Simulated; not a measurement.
The reference is HgSe in the zinc blende structure (space group F-43m, No. 216; a = 6.133 Å).

Levels (PAW): PBEsol (420 eV, no spin-orbit coupling); r2SCAN (500 eV, scalar-relativistic without spin-orbit coupling).

The geometry is relaxed with PBEsol.

- PBEsol pressure: 0.0 GPa

Task: How does going to r2SCAN change the pressure?

Result: The pressure goes from zero to 1.3 GPa.

Single points use the geometry relaxed with PBEsol. Their cutoffs differ, which shifts pressures a little. No phonon test of stability was made. All final runs are without spin polarisation.
